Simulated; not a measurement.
```xyz
16
Lattice="3.8690 0.0000 0.0000 0.0000 5.4673 0.0000 0.0000 0.0000 15.5095" Properties=species:S:1:pos:R:3 pbc="T T T"
Si     0.0000    -0.0109     0.0112
Si     1.9345     1.3454    -0.0039
Si     1.9345     2.6787     1.9456
Si     0.0000     4.0430     1.9173
Si     0.0000    -0.0498     3.8513
Si     1.9345     1.3159     3.8783
Si     1.9345     2.6839     5.8121
Si     0.0000     4.0495     5.7851
Si     0.0000    -0.0550     7.7178
Si     1.9345     1.3093     7.7461
Si     1.9345     2.7227     9.6522
Si     0.0000     4.0791     9.6673
Ga     0.0000     0.1014    11.5828
P      1.9345     1.5111    11.5924
Ga     1.9345     2.8350    13.5902
P      0.0000     4.2447    13.5805
```

Level of theory: PBE (plane waves to 420 eV, PAW). Scalar-relativistic, without spin–orbit coupling; PBE gaps are too small against experiment. Its k-point mesh 6×5×2, Fermi–Dirac width 0.01 eV.

Q: This cell holds two materials in layers. Name them, and give its gap.

A: A (110) superlattice of 6 layers of Si and 2 of GaP (both in the zinc blende type), in-plane lattice that of Si; the cell holds Si12Ga2P2.
strain of bulk GaP held on this lattice, in plane and along the normal: -0.63 and -0.70 %, then +0.36 %
PBE gap of the superlattice over the mesh and listed points off it: 0.73 eV
